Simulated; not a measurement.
**fcc Al: the defect Al vacancy + Hf on the Al site**

All values below come from PBE, PAW (plane waves to 420 eV). Cell and caveats: 108-site cell; 4×4×4 shifted k-points; start: the Al site; Al 2.86 Å away; no spin–orbit coupling; not converged in cell size; the relaxation kept the symmetry of the starting site; relaxed from one start, so a lower configuration may exist.

Neighbours after relaxation, in Å: of the emptied site: Al 2.73, Al 2.73, Hf 2.78, Al 2.79, Al 2.82, Al 2.82, Al 2.82, Al 2.82 (the shell may go on); of the Hf atom: Al 2.86, Al 2.86, Al 2.86, Al 2.86, Al 2.87, Al 2.87, Al 2.90, Al 2.90 (the shell may go on).

Formation energies E_f are those of the neutral cell. Chemical conditions: host crystal and elements as references (Δμ(Al) = 0.00 eV, Δμ(Hf) = 0.00 eV; Hf taken from its element, since no compound that bounds it was computed at this level; only phases computed here count, gases as isolated molecules at 0 K). Reference phases: Al: fcc Al, Hf: hcp Hf.

The name describes the start; the neighbours show where the atoms ended.

```json
[
 {"charge": "0", "moment (μB)": "not spin-polarised", "point group": "C2v", "largest move off a lattice site (Å)": "0.14", "E_f, host crystal and elements as references (eV)": "-0.17"}
]
```

Point groups are those of the whole cell at tolerances of 0.03 and 0.1 Å ("near" where only the looser one holds); none is given for unsettled states.
